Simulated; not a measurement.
## A computed series for Tl: element substitutions

Take Tl in the hcp (Mg type) structure (space group P6_3/mmc, No. 194; a = 3.459 Å, c = 5.523 Å) as the base.

Each row replaces one element on all its sites; cell and atoms are relaxed.

The values are results of an electronic-structure code, PBEsol, PAW, cutoff 420 eV, no spin-orbit coupling, earlier PAW set, not measurements.

```json
[
 {"change": "base", "c/a ratio": "1.597", "shortest interatomic distance": "3.408 Å", "density": "11.86 g/cm³"},
 {"change": "Tl → Au", "c/a ratio": "(withheld)", "shortest interatomic distance": "(withheld)", "density": "(withheld)"},
 {"change": "Tl → Lu", "c/a ratio": "1.553", "shortest interatomic distance": "3.333 Å", "density": "10.57 g/cm³"},
 {"change": "Tl → Sc", "c/a ratio": "1.552", "shortest interatomic distance": "3.169 Å", "density": "3.16 g/cm³"}
]
```

What belongs in the blanks?


- Tl → Au, c/a ratio: 1.678
- Tl → Au, shortest interatomic distance: 2.862 Å
- Tl → Au, density: 19.20 g/cm³

No phonon test of stability was made. All final runs are without spin polarisation. This is not the structure that Au has at room temperature and ambient pressure.
